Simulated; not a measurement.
## CF2 on the 1x1 (0001) surface of hexagonal WC (cut with top plane W), one in a 2x2 cell, started at the site 'bridge W-W (span 2.9 Å)'

Host crystal: hexagonal WC, a metal or without a clear band gap (PBE).

These are PBE (plane waves to 420 eV, PAW) values and carry that method's errors.

Set-up: 31 atoms, 8.4 Å thick at the start under the adsorbate (thin: gaps and levels are the slab's own); mesh 6x6x1; 0.1 eV smearing; dipole correction on; 12 atoms held, the rest relaxed; no symmetry held; no spin, no spin-orbit, no U, no dispersion correction. At the end it is bonded to 4 W. In PBE it is, or lies within 0.03 eV of, the lowest of the starts that converged.

```json
{
 "energy of the end state, in which the adsorbate came apart, against CF4(g) − F2(g)": "3.54 eV",
 "work_function_of_the_top_face": "6.25 eV",
 "change_of_the_work_function": "1.35 eV",
 "change_of_the_step_from_the_bottom_to_the_top_vacuum_level_against_the_clean_slab": "1.34 eV",
 "energy_released_by_relaxation": "2.65 eV",
 "height of the binding atom over the mean of the host atoms within 0.3 Å of the top one": "1.324 Å",
 "largest_move_of_a_host_atom": "0.16 Å",
 "cost": "about 70 core-minutes (a rough figure)"
}
```

A negative adsorption energy means that the adsorbate is more stable on the surface than in its reference.
